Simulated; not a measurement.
**What uniaxial strain ε_yy = +2.37 % does to AlN**

Base system: AlN in the wurtzite structure (space group P6_3mc, No. 186; a = 3.130 Å, c = 5.017 Å). Axes: x lies along a and z along c of the hexagonal cell.

One thing is altered: the cell is stretched by 2.37 % along y with no lateral relaxation; the atoms relax in the strained cell.

Calculations: plane-wave PAW DFT at the PBE level (unnamed code 420 eV), spin-orbit coupling left out, earlier PAW set. Γ-centred 12×12×7 mesh, Fermi–Dirac width 0.05 eV.

```json
[
 {"quantity": "volume per atom", "base": "10.64 Å³", "changed": "10.89 Å³", "shift": "+0.25 Å³"},
 {"quantity": "shortest interatomic distance", "base": "1.902 Å", "changed": "1.917 Å", "shift": "+0.0144 Å"},
 {"quantity": "energy relative to the base (free energy F)", "base": "0 meV/atom", "changed": "+6.8 meV/atom", "shift": "+6.8 meV/atom"},
 {"quantity": "band gap", "base": "4.04 eV", "changed": "3.78 eV", "shift": "-0.26 eV"},
 {"quantity": "gap character", "base": "direct at Γ", "changed": "direct at Γ", "shift": "–"},
 {"quantity": "electron mass", "base": "–", "changed": "0.29 mₑ along x, 0.28 mₑ along y, 0.28 mₑ along z (at Γ)", "shift": "–"},
 {"quantity": "valence-band top at Γ (three highest levels, from the VBM)", "base": "0.00, -0.20, -0.20 eV", "changed": "0.00, -0.21, -0.35 eV", "shift": "–"},
 {"quantity": "largest internal atomic displacement", "base": "–", "changed": "0.012 Å", "shift": "–"},
 {"quantity": "stress (xx, yy, zz, yz, xz, xy; compression positive)", "base": "–", "changed": "(-2.69, -8.53, -2.21, 0.00, 0.00, 0.00) GPa", "shift": "–"}
]
```

Final structure:

```yaml
crystal:
  lattice:
    - [3.12980, 0.00000, 0.00000]
    - [-1.56490, 2.77472, 0.00000]
    - [0.00000, 0.00000, 5.01733]
  atoms:
    - { symbol: Al, position: [0.66611, 0.33223, 0.00431] }
    - { symbol: Al, position: [0.33389, 0.66777, 0.50431] }
    - { symbol: N, position: [0.66460, 0.32920, 0.62089] }
    - { symbol: N, position: [0.33540, 0.67080, 0.12089] }
```

Cost of the whole job for the changed cell (relaxation, final SCF and bands): very roughly 40 core-seconds.

Effective masses come from finite differences of ±0.01 Å⁻¹. Stability against distortions was not tested. Labels are those of the standard path for the cell's own space group.
